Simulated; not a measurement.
## How a calculation on KNbO3 (Pm-3m, 5 atoms in the cell) responds to its settings

```
KNbO3
1.0
    4.03724     0.00000     0.00000
    0.00000     4.03724     0.00000
    0.00000     0.00000     4.03724
K Nb O
1 1 3
Cartesian
  0.00000   0.00000   0.00000
  2.01862   2.01862   2.01862
  0.00000   2.01862   2.01862
  2.01862   0.00000   2.01862
  2.01862   2.01862   0.00000
```

Base run A: LDA (PW92), default PAW files made with PBE, self-consistent single point.

Its settings: basis.ecutwfc = 420 eV; kpoints.mp_grid.grid = 4 4 4; kpoints.mp_grid.shift = 0.5 0.5 0.5; hamiltonian.xc = lda; hamiltonian.pseudopotentials = {kind: paw} (the program's default PAW files); scf.occupations.method = fixed.

The starting cell comes from a database of computed structures (which also holds hypothetical and non-ambient phases and stackings), without a prior relaxation at this level. Its lattice was rescaled by a random factor within 2.5 % of one. In the base run, with a pressure of about -11 GPa the cell is away from its equilibrium volume at this level. The program's pressure includes its estimate of the finite-basis (Pulay) stress. The shifted mesh does not hold Γ, so a gap read on it misses any band edge there.

Runs:
- B: hamiltonian.xc: lda → pbe; hamiltonian.pseudopotentials: {kind: paw} (the program's default PAW files) → {kind: paw}, with the files named one by one [PBE]
- C: hamiltonian.xc: lda → pbesol [PBEsol]
- D: hamiltonian.xc: lda → rpbe [RPBE]
- E: hamiltonian.xc: lda → revpbe [revPBE]
- F: hamiltonian.xc: lda → blyp [BLYP]
- G: basis.ecutwfc: 420 eV → 500 eV; hamiltonian.xc: lda → r2scan [r2SCAN]
- H: hamiltonian.xc: lda → hse06; hamiltonian.pseudopotentials: {kind: paw} (the program's default PAW files) → {kind: paw}, with the files named one by one [HSE06]
- I: hamiltonian.xc: lda → pbe0; hamiltonian.pseudopotentials: {kind: paw} (the program's default PAW files) → {kind: paw}, with the files named one by one [PBE0]

```csv
run,pressure (GPa),gap on the mesh (eV)
A,-11.24,2.343
B,-1.42,2.405
C,-6.66,2.363
D,2.62,2.430
E,1.58,2.423
F,2.99,2.441
G,[?],2.761
H,-7.75,[?]
I,[?],4.432
```

Q: What belongs in the gaps?

A: 
- G, pressure (GPa): -5.61
- H, gap on the mesh (eV): 3.683
- I, pressure (GPa): -7.86

Keys are those of the program.
